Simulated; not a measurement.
Consider AlN in the zinc blende structure (space group F-43m, No. 216).

```
AlN
1.0
    0.00000     2.20159     2.20159
    2.20159     0.00000     2.20159
    2.20159     2.20159     0.00000
Al N
1 1
Direct
  0.00000   0.00000   0.00000
  0.25000   0.25000   0.25000
```

Cartesian axes are those of the cell as printed.

Level of theory: PBE (PAW, without spin-orbit coupling).

Now apply this change: a pure shear with ε_xy = ε_yx = 0.0200; the atoms relax in the strained cell.

**Question.** Predict the stress tensor and what it implies for the stiffness.

**Answer.** Stress of the strained cell less that of the base (GPa, compression positive):
```
   0.21   -7.12    0.00
  -7.12    0.21    0.00
   0.00    0.00   -0.09
```

Then −Δσ/γ with γ = 2ε = 0.0400 gives secant stiffness values (nonlinear terms included at this strain): C66 ≈ 178 GPa.

As a check, the harmonic strain energy −½ V₀ Δσ:ε is 9.5 meV/atom; the computed energy rise is 9.5 meV/atom.

Stability against distortions was not tested. This is not the structure that AlN has at room temperature and ambient pressure.
